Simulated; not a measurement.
A periodic cell of Na (bcc) whose third vector is tilted, so that it holds one planar fault; atoms relaxed along the normal.

```
CELL_PARAMETERS angstrom
      4.20000     0.00000     0.00000
      0.00000     4.20000     0.00000
      2.10000     0.00000    16.80000
ATOMIC_POSITIONS crystal
  Na 0.54034 0.00000 0.91932
  Na 0.45966 0.50000 0.08068
  Na 0.90085 0.00000 0.19830
  Na 0.34110 0.50000 0.31779
  Na 0.78068 0.00000 0.43864
  Na 0.21932 0.50000 0.56136
  Na 0.65890 0.00000 0.68221
  Na 0.09915 0.50000 0.80170
```

k-points: Γ-centred 10×10×3 mesh; occupations: Fermi-Dirac, 0.10 eV; spin polarisation not allowed. Scalar-relativistic, no spin-orbit coupling.

Problem. By how much is the crystal slipped, and what fault energy does the program with PBE give against the unslipped cell?

Solution. On the {100} plane the upper crystal moved by 6/12 of <100>, a shift of (2.10, 0.00) Å; the fault energy is 174 mJ/m² at the held height of the stack.
